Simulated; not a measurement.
Start of a relaxation of rock-salt HfN (1 1 1) on wurtzite AlN (0 0 1) (film strained to the substrate, started from cuts of the bulks and a machine-learned relaxation; slabs Al6N6 and Hf4N4, which can lie off the formulas), prepared with a machine-learned potential:

```
CELL_PARAMETERS angstrom
      3.13025     0.00000    -0.04192
      1.56513     2.71088    -0.08706
      0.55870    -1.77455    26.41424
ATOMIC_POSITIONS crystal
  Al 0.28936 0.31069 0.06328
  Al 0.57579 0.72873 0.15874
  N  0.25482 0.37390 0.13460
  N  0.63696 0.61992 0.03914
  Al 0.19415 0.47409 0.25359
  Al 0.47885 0.89110 0.34828
  N  0.15736 0.53730 0.32520
  N  0.53943 0.78681 0.22997
  Al 0.09848 0.63873 0.44306
  Al 0.38157 0.05815 0.53774
  N  0.05982 0.70447 0.51547
  N  0.44331 0.95209 0.42037
  Hf 0.99329 0.84359 0.65239
  Hf 0.27352 0.27833 0.75766
  Hf 0.55627 0.71248 0.85878
  Hf 0.83155 0.15617 0.95880
  N  0.34892 0.13513 0.61014
  N  0.63464 0.55905 0.70462
  N  0.91422 0.99756 0.80864
  N  0.19343 0.43573 0.91087
```

Method: PBE (plane waves to 420 eV, PAW). Spin–orbit coupling is left out; the runs are not spin-polarised. Its k-point mesh 11×11×1, Fermi–Dirac width 0.05 eV.

Held fixed: cell quantities a, b, gamma; free forces relaxed under 0.04 eV/Å.

What does it relax into, and how much energy is released?

The energy falls by 0.541 eV, and the end has space group Cm.

```
CELL_PARAMETERS angstrom
      3.13007    -0.00042    -0.05379
      1.56412     2.70855    -0.15290
      0.46009    -2.35468    26.51233
ATOMIC_POSITIONS crystal
  Al 0.35878 0.12764 0.06291
  Al 0.62879 0.58778 0.15808
  N  0.31065 0.22423 0.13535
  N  0.70642 0.43236 0.04122
  Al 0.23194 0.38156 0.25329
  Al 0.50163 0.84212 0.34851
  N  0.18358 0.47841 0.32567
  N  0.58036 0.68463 0.23046
  Al 0.10472 0.63595 0.44373
  Al 0.37440 0.09649 0.53888
  N  0.05629 0.73291 0.51612
  N  0.45314 0.93904 0.42088
  Hf 0.96547 0.91450 0.65190
  Hf 0.22954 0.38608 0.75598
  Hf 0.49495 0.85499 0.85833
  Hf 0.76035 0.32423 0.96070
  N  0.32605 0.19329 0.61072
  N  0.59717 0.65092 0.70437
  N  0.86210 0.12085 0.80738
  N  0.12941 0.58604 0.90687
```
